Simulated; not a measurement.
# Response to strain in K2Se

Take K₂Se in the anti-fluorite structure (space group Fm-3m, No. 225) as the base.

```
CELL_PARAMETERS angstrom
      0.00000     3.80484     3.80484
      3.80484     0.00000     3.80484
      3.80484     3.80484     0.00000
ATOMIC_POSITIONS crystal
  K  0.25000 0.25000 0.25000
  K  0.75000 0.75000 0.75000
  Se 0.00000 0.00000 0.00000
```

Cartesian axes are those of the cell as printed.

Strains are applied to the cell and any free atomic positions relax; under biaxial strain the out-of-plane vector relaxes too.

Method: PBEsol (PAW, scalar-relativistic without spin-orbit coupling).

Notes on the quantities. energy relative to the base: free energy F; in-plane stress: mean in-plane stress (compression positive).

```json
[
 {"change": "base", "band gap": "2.11 eV", "gap character": "–", "energy relative to the base": "0 meV/atom", "in-plane stress": "–", "volume per atom": "36.72 Å³"},
 {"change": "biaxial strain −2.50 %, plane normal [001], relaxed out of plane", "band gap": "2.13 eV", "gap character": "indirect, M → Γ", "energy relative to the base": "+5.1 meV/atom", "in-plane stress": "+0.9 GPa", "volume per atom": "35.55 Å³"},
 {"change": "biaxial strain −2.00 %, plane normal [001], relaxed out of plane", "band gap": "2.13 eV", "gap character": "indirect, M → Γ", "energy relative to the base": "+3.2 meV/atom", "in-plane stress": "+0.7 GPa", "volume per atom": "35.79 Å³"},
 {"change": "biaxial strain −1.50 %, plane normal [001], relaxed out of plane", "band gap": "2.12 eV", "gap character": "indirect, M → Γ", "energy relative to the base": "+1.8 meV/atom", "in-plane stress": "+0.5 GPa", "volume per atom": "36.02 Å³"},
 {"change": "biaxial strain −1.00 %, plane normal [001], relaxed out of plane", "band gap": "2.12 eV", "gap character": "indirect, M → Γ", "energy relative to the base": "+0.8 meV/atom", "in-plane stress": "+0.4 GPa", "volume per atom": "36.26 Å³"},
 {"change": "biaxial strain −0.50 %, plane normal [001], relaxed out of plane", "band gap": "2.12 eV", "gap character": "indirect, M → Γ", "energy relative to the base": "+0.2 meV/atom", "in-plane stress": "+0.2 GPa", "volume per atom": "36.49 Å³"},
 {"change": "biaxial strain +0.50 %, plane normal [001], relaxed out of plane", "band gap": "2.09 eV", "gap character": "indirect, X → Γ", "energy relative to the base": "+0.2 meV/atom", "in-plane stress": "-0.2 GPa", "volume per atom": "36.97 Å³"},
 {"change": "biaxial strain +1.00 %, plane normal [001], relaxed out of plane", "band gap": "2.07 eV", "gap character": "indirect, X → Γ", "energy relative to the base": "+0.7 meV/atom", "in-plane stress": "-0.3 GPa", "volume per atom": "37.22 Å³"},
 {"change": "biaxial strain +1.50 %, plane normal [001], relaxed out of plane", "band gap": "2.05 eV", "gap character": "indirect, X → Γ", "energy relative to the base": "+1.7 meV/atom", "in-plane stress": "-0.5 GPa", "volume per atom": "37.46 Å³"},
 {"change": "biaxial strain +2.00 %, plane normal [001], relaxed out of plane", "band gap": "2.03 eV", "gap character": "indirect, X → Γ", "energy relative to the base": "+3.0 meV/atom", "in-plane stress": "-0.7 GPa", "volume per atom": "37.71 Å³"}
]
```

Gaps are read on the SCF mesh and a high-symmetry path. Stability against distortions was not tested. k-point labels follow each cell's own Brillouin zone.
